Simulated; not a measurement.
TlI (Pm-3m): ε∞ = 8.300, static ε₀ = 45.17, effective LO energy 10.9 meV, hole mass 0.466 mₑ (band masses from PBEsol with spin-orbit coupling, rigid bands run with cell and atoms relaxed with PBEsol; dielectric constants and zone-centre modes from LDA run with an electronic-structure code on its own relaxed cell).

**Question.** Work out the Fröhlich coupling α = (1/ε∞ − 1/ε₀) √(m Ry/ħω_LO) and what it means for transport at 300 K.

**Answer.** 1/ε∞ − 1/ε₀ = 0.0983 and √(m × 13.606 eV/ħω) = 24.1, so α = 2.37; in weak coupling the polaron mass is about m(1 + α/6). By Feynman's variational polaron with Hellwarth and Biaggio's mobility, the polar-phonon-limited mobility is 33 cm²/(V·s) at 300 K (39 at 200 K, 29 at 400 K).

Model: isotropic Fröhlich coupling of one parabolic band to one effective longitudinal optical (LO) phonon, from the dielectric constants and phonon modes at the zone centre, chosen so that α equals the sum over the polar modes. Acoustic, nonpolar, intervalley and impurity scattering are left out, and they lower the mobility further; with several valleys or bands the averaged mass is a rough stand-in. Semilocal functionals tend to overestimate ε∞, which makes α low and the mobility high.

Formula and space group known from diffraction (Crystallography Open Database), not checked to be the room-temperature form: TlI (Pm-3m).
